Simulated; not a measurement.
By hand: formation energy of NbAgN2 (R-3m) from the elements

Consider the formation energy of NbAgN2 (R-3m) from the elements. Reaction: Ag (fcc) + Nb (bcc) + N2 (gas) → NbAgN2 (R-3m). The sign is products less reactants. The value is per atom of the solid.

NbAgN2 (R-3m), 4 atoms in the cell; this is a structure built by hand that this text hasn't matched to a measured one; spin state with PBE: run without spin. Conventional cell: a = 3.155 Å, b = 3.155 Å, c = 18.947 Å, α = 90.00°, β = 90.00°, γ = 120.00°.

The program with PAW potentials; structures come from PBE relaxations, nuclei static, no net charge. The program runs with its default PAW set. Other levels take these structures. The lattices are those relaxed with PBE, so at other levels the solids can be strained, which adds to the spread. A dispersion term (D3(BJ), or D4 for r2SCAN) was computed beside these levels and is taken off wherever the name lacks it. The d electrons get no Hubbard U.

Total energies of the cells in eV, at zero smearing width. They compare only within one column; the weights balance every element.

| cell | atoms | weight | r2SCAN | RPBE |
|---|---|---|---|---|
| NbAgN2 (R-3m) | 4 | +1 | -12939.15020 | -12930.03036 |
| Ag (fcc) | 1 | −1 | -7603.94022 | -7598.53381 |
| Nb (bcc) | 1 | −1 | -4563.62950 | -4559.17801 |
| N2 (gas) | 2 | −1 | -769.61785 | -771.50821 |

r2SCAN: (-12939.15020) − (-7603.94022) − (-4563.62950) − (-769.61785) = -1.963 eV; dividing by 4 atoms gives -0.49 eV/atom.

RPBE: (-12930.03036) − (-7598.53381) − (-4559.17801) − (-771.50821) = -0.810 eV; dividing by 4 atoms gives -0.20 eV/atom.

What follows from the r2SCAN value: A formula unit of NbAgN2 has 4 atoms, so it forms with -0.4907 × 4 = -1.963 eV, or -189.4 kJ/mol at 96.485 kJ/mol per eV.
